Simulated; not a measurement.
# Step by step: energy change on adding Sn to slab B from Sn (white tin)

Subject: the energy change on adding Sn to slab B from Sn (white tin). Reaction: cell B + Sn (white tin) → cell A. Negative: the products are lower in energy.

A: a slab of Y (hcp, P6₃/mmc) cut along (0001), 37 atoms, hexagonal cell of 10.96 Å (104.0 Å²), symmetry P3m1 within 0.02 Å, 10.7 Å thick under 16 Å of vacuum, in-plane vectors held at the crystal's; planes from bottom to top: Y9 × 4 | Sn, its two faces unlike (dipole correction applied); added, foreign or displaced atoms, above the top plane: Sn bound to 3 Y at 3.09 Å; against B it holds Sn more, on a cell with nine atoms a plane. Spin state of A with PBE: run without spin.

B: a slab of Y (hcp, P6₃/mmc) cut along (0001), 36 atoms, hexagonal cell of 10.96 Å (104.0 Å²), symmetry P-3m1 within 0.02 Å, 8.4 Å thick under 16 Å of vacuum, in-plane vectors held at the crystal's; planes from bottom to top: Y9 × 4; all atoms within 0.5 Å of the crystal's sites, so no reconstruction; spin state with PBE: run without spin.

Setting: static, neutral cells (PAW) whose structures rest at the PBE level. The program runs with its default PAW set. Other levels take these structures. The lattices are those relaxed with PBE, so at other levels the solids can be strained, which adds to the spread. Larger cells are relaxed from a start prepared with the learned potential CHGNet, on a coarser mesh till forces fall under 0.03 eV/Å, which some starts already meet. A dispersion term (D3(BJ), or D4 for r2SCAN) was computed beside these levels and is taken off wherever the name lacks it. The PAW files were made for PBE and serve at the other functionals too. Space groups of crystals are read within 0.01 Å. The runs are scalar-relativistic, without spin-orbit coupling. Cell A has symmetry P3m1 within 0.02 Å and got no random move, so less symmetric positions, which may lie lower, weren't tried.

Total energies of the cells in eV, at zero smearing width. They compare only within one column; the weights balance every element.

```json
[
 {"cell": "A: Y(0001) slab with Sn", "atoms": "37", "weight": "+1", "PBE": "-144563.98641", "r2SCAN+D4": "-144976.65135"},
 {"cell": "B: Y(0001) slab", "atoms": "36", "weight": "−1", "PBE": "-138539.08357", "r2SCAN+D4": "-138937.14769"},
 {"cell": "Sn (white tin)", "atoms": "2", "weight": "−1/2", "PBE": "-12048.34329", "r2SCAN+D4": "-12077.28867"}
]
```

PBE: (-144563.98641) − (-138539.08357) − 1/2 × (-12048.34329) = -0.731 eV.

r2SCAN+D4: (-144976.65135) − (-138937.14769) − 1/2 × (-12077.28867) = -0.859 eV.

What follows from the PBE value: Per mole of the reaction as written, -0.731 eV × 96.485 = -70.5 kJ.
